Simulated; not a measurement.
Polymorphs of MgO, PBEsol, rigid bands; geometry: cell and atoms relaxed with PBEsol.
- Fm-3m, primitive cell of 2: a = b = c = 2.980 Å, α = β = γ = 60.00°
- P6_3mc, primitive cell of 4: a = b = 3.3028 Å, c = 5.0208 Å, α = β = 90.00°, γ = 120.00°
- R-3m, primitive cell of 16: a = 19.8661 Å, b = 19.8661 Å, c = 19.8661 Å, α = 8.57°, β = 8.57°, γ = 8.57°

```csv
Space group,volume per atom (Å³),band gap,electron conductivity mass,hole conductivity mass,"Seebeck coefficient, n-type 1e19 cm⁻³"
Fm-3m,9.4,4.62 eV,0.35 mₑ,(withheld),(withheld)
P6_3mc,11.9,3.36 eV,(withheld),1.55 mₑ,-170 μV/K
R-3m,9.4,4.01 eV,0.44 mₑ,2.5 mₑ,-184 μV/K
```

Question: Some entries are withheld; supply them.

Answer: 
- Fm-3m, hole conductivity mass: 2.3 mₑ
- Fm-3m, Seebeck coefficient, n-type 1e19 cm⁻³: -171 μV/K
- P6_3mc, electron conductivity mass: 0.35 mₑ

Masses are for dilute carriers at 300 K, harmonic means over directions unless an axis is named. Seebeck coefficients are for the stated density at 300 K, with one relaxation time for all states and whether or not that doping can be reached. Spin-orbit coupling is left out.

MgO (P6_3mc) is not the form stable at room temperature and pressure; it is a metastable, high-pressure, high- or low-temperature or hypothetical form. MgO (R-3m) is not the form stable at room temperature and pressure; it is a metastable, high-pressure, high- or low-temperature or hypothetical form.
